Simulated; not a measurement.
An input (plane-wave PAW DFT at the PBE level (420 eV), spin-orbit coupling left out):

Input:
```yaml
crystal:
  lattice:
    - [4.2079507572, 0, 0]
    - [2.1039753786, 3.6441922536, 0]
    - [2.1039753786, -1.2147307512, 3.4789108422]
  atoms:
    - { symbol: Pb, position: [0, 0, 0] }
    - { symbol: F, position: [0.5, 0.25, 0.75] }
    - { symbol: F, position: [0.5, 0.75, 0.25] }
basis: { ecutwfc: 420, ecutrho_ratio: 4, xc_grid: 2, fft_grid_basis: typed }
kpoints: { mp_grid: { grid: [10, 10, 10] } }
hamiltonian:
  xc: pbe
  dispersion: none
  pseudopotentials: { kind: paw }
scf: { occupations: { method: fermi_dirac, width: 0.05 } }
relax: { f_tol: 0.005, max_steps: 50, cell: { stress_tol: 0.01, fix: [a, b, gamma] } }
output: { forces: true, stress: true }
checkpoint: { write: state.ck, write_every: 1000 }
```

### Question
Which symmetry and how many k-points will the program report, and about how many plane waves at Γ?

### Answer
Space group R-3m (ITA 166) with 12 operations, k-points 116 of 1000, and 1025 plane waves at Γ.

### Question
And the final pressure?

### Answer
0.49 GPa (compression positive).

The cells carry an imposed strain or load. Whether these cells are dynamically stable was not tested. The cell was made from PbF₂ in the fluorite structure (space group Fm-3m, No. 225) by this change: biaxial strain −0.83 %, plane normal [111], relaxed out of plane.
